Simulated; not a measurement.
# Report: zincblende CdSe (F-43m), hydrostatic pressure

Cell and atoms are relaxed with PBEsol to each stress (compression positive); bands and masses by PBEsol with spin-orbit coupling, rigid bands (plane waves, PAW).

```xyz
2
Lattice="0.0000 3.0407 3.0407 3.0407 0.0000 3.0407 3.0407 3.0407 0.0000" Properties=species:S:1:pos:R:3 pbc="T T T"
Cd     0.0000     0.0000     0.0000
Se     4.5611     4.5611     4.5611
```

```
stress (GPa)  ln(V/V₀) (%)  gap (eV)  mean mₑ*
------------  ------------  --------  --------
-2.00                 4.27     0.281         -
0                        0     0.364         -
2.00                 -3.52     0.431     0.062
5.00                 -7.95     0.514     0.069
10.00               -13.85     0.623     0.076
```

 Masses are conductivity masses at 300 K in electron masses, harmonic means over x, y and z.

Estimate the bulk modulus from the two loads next to zero.

B ≈ −Δp/Δln V = 4.00 GPa/7.79 % = 51 GPa (PBEsol), a mean over this interval.

How fast does the gap move on either side of zero load?

Under tension, (0.281 − 0.364) eV over -2.00 GPa = 41 meV/GPa, or about -1.9 eV per unit ln V; under compression, (0.431 − 0.364) eV over 2.00 GPa = 34 meV/GPa, or about -1.9 eV per unit ln V. Before rounding, the two slopes part by about 8 meV/GPa; band edges are resolved to about 0.002 eV, so the difference is real, and the slope per GPa keeps falling up to 10 GPa. Per unit ln V it hardly changes: the crystal stiffens under pressure, so each further GPa shrinks it less.

Masses are those of dilute carriers in rigid bands with one relaxation time, without polarons. Third decimals of gaps are kept for the arithmetic. Every relaxation keeps the zincblende phase (space group F-43m under this load), so a transition, a distortion that breaks the symmetry or fracture can't show.
